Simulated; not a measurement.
An input (PBE-D3(BJ), spin-orbit coupling left out):

Input:
```yaml
crystal:
  lattice:
    - [3.3917383692, 0, 0]
    - [-1.6958691846, 3.0281768976, 0]
    - [0, 0, 13.6959352305]
  atoms:
    - { symbol: Te, position: [0.6666666667, 0.3333333333, 0.3826779757] }
    - { symbol: Te, position: [0.3333333333, 0.6666666667, 0.8826779757] }
    - { symbol: Te, position: [0.3333333333, 0.6666666667, 0.6173220243] }
    - { symbol: Te, position: [0.6666666667, 0.3333333333, 0.1173220243] }
    - { symbol: Mo, position: [0.6666666667, 0.3333333333, 0.75] }
    - { symbol: Mo, position: [0.3333333333, 0.6666666667, 0.25] }
basis: { ecutwfc: 420, ecutrho_ratio: 4, xc_grid: 2, fft_grid_basis: typed }
kpoints: { mp_grid: { grid: [11, 11, 3] } }
hamiltonian:
  xc: pbe
  dispersion: d3bj
  pseudopotentials: { kind: paw }
scf: { occupations: { method: fermi_dirac, width: 0.05 }, convergence: { dr2_threshold: 0.0000000006 } }
relax: { f_tol: 0.005, max_steps: 50 }
output: { forces: true, stress: true }
checkpoint: { write: state.ck, write_every: 1000 }
```

### Question
Which symmetry and how many k-points will the program report, and about how many plane waves at Γ?

### Answer
Space group Cmcm (ITA 63) with 8 operations, k-points 72 of 363, and 2751 plane waves at Γ.

### Question
And the final pressure?

### Answer
2.00 GPa (compression positive).

The cells carry an imposed strain or load. No phonon test of stability was made. The cell was made from MoTe2 (space group P6_3/mmc, No. 194; layered, stacked along the Cartesian z axis) by this change: uniaxial strain ε_xx = −3.00 %.
